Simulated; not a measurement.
**Response to strain in Al**

The parent structure is Al in the fcc (Cu type) structure (space group Fm-3m, No. 225; a = 3.994 Å; relaxed with 0.1 eV smearing). Axes: x, y, z lie along the cube axes.

Strains are applied to the cell and any free atomic positions relax.

The values are results of r2SCAN, spin-orbit coupling left out, not measurements.

Candidates:
(a) uniaxial strain ε_zz = −1.00 %
(b) uniaxial strain ε_zz = −2.00 %
(c) uniaxial strain ε_zz = −2.50 %

Notes on the quantities. energy relative to the base: free energy F.

Order them by energy relative to the base, highest first.

(c) uniaxial strain ε_zz = −2.50 % (+4.5 meV/atom), (b) uniaxial strain ε_zz = −2.00 % (+2.8 meV/atom), (a) uniaxial strain ε_zz = −1.00 % (+0.7 meV/atom)

No phonon test of stability was made.
